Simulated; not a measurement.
# Amorphous silicon nitride (Si$_{45}$N$_{60}$)

It comes from a melt-quench run on a machine-learned potential (CHGNet), relaxed afterwards by DFT. N atoms were pushed apart under 1.9 Å during the dynamics, to hinder bonds among them. The hot cell started wider than the set density and was brought back towards it in steps. It is the lowest in DFT energy of 2 quenches. It is a model cell: composition and starting density were chosen by hand, and all elements were melted together. No dispersion term was used.

Methods: PBE, scalar-relativistic without spin-orbit coupling; r2SCAN, scalar-relativistic without spin-orbit coupling. Geometry, pressure, stress and energy are those of the PBE run. Its sampling: a 2×2×2 Γ-centred mesh; Fermi-Dirac width 0.02 eV; no spin polarisation. Other functionals are single points at the zone centre (r2SCAN at 500 eV), free to take moments where seeds were set. At PBE the levels at the filled edge of the gap are localised (band-tail or defect states).

```yaml
number_of_atoms_in_the_cell: 105
Density (held, not predicted): 2.99 g/cm³
volume_per_atom: 11.11 Å³
Pressure on a 2×2×2 Γ-centred mesh: 1.10 GPa
Largest force and stress component on that mesh (the relaxation ran on the zone centre alone): 0.08 eV/Å and 5.2 GPa
Energy relative to beta Si3N4 (lowest mix at this level among the phases computed, not always the ambient ones): 0.359 eV/atom
Level gap on a 2×2×2 Γ-centred mesh (PBE): 2.42 eV
Level gap at the zone centre (PBE): 2.42 eV
Level gap at the zone centre (r2SCAN): 2.84 eV
```

Neighbours within Si-Si 2.60 Å, Si-N 2.18 Å, N-N 1.70 Å count as bonded. Two cations that share two anions don't count as bonded, nor two that share one unless they lie closer than Si-Si 2.38 Å.

```yaml
Mean coordination of Si by anions: 4.07 (42 with 4, 3 with 5)
Mean coordination of N: 3.05 (57 with 3, 3 with 4)
Mean Si-N bond: 1.770 Å (spread 0.071 Å, 183 counted)
Bond angle at Si: mean 109.1°, spread 15.6°
```

Its density started from a set value of 2.99 g/cm³. Cooling (nominally 300 K/ps over its main leg) ran many orders faster than in experiment, which tends to leave more defects and strain. Values belong to this one cell and scatter from quench to quench. The volume was held where the preparation left it, at a PBE pressure of 1.1 GPa. Stress components on the final sampling reach 5.2 GPa.
